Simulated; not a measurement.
Input:

End structure of a constructed model of the (111) surface of fcc Ir, a layer of Si in place of the third plane (bottom of the slab: a bare face, its two planes held):

```yaml
crystal:
  lattice:
    - [2.73720, 0.00000, 0.00000]
    - [-1.36860, 2.37048, 0.00000]
    - [0.00000, 0.00000, 27.00000]
  atoms:
    - { symbol: Ir, position: [0.33333, 0.66667, 0.29973] }
    - { symbol: Ir, position: [0.66667, 0.33333, 0.38250] }
    - { symbol: Ir, position: [0.00000, 0.00000, 0.46825] }
    - { symbol: Si, position: [0.33333, 0.66667, 0.53906] }
    - { symbol: Ir, position: [0.66667, 0.33333, 0.60885] }
    - { symbol: Ir, position: [0.00000, 0.00000, 0.69396] }
```

Slab: 6 atoms, 10.8 Å thick at the start with caps and adatoms (thin: gaps and levels are the slab's own); k 16x16x1, smearing 0.1 eV, dipole-corrected; 2 atoms held, the rest relaxed; start symmetry kept, larger cells not searched; no spin, no spin-orbit, no U. In PBE it lies 0.59 eV a 1x1 cell over the lowest computed structure of the same composition (a layer of Si in place of the second plane).

Question: Give the work function of the top face at the level PBE run with an electronic-structure code.

Answer: 5.82 eV
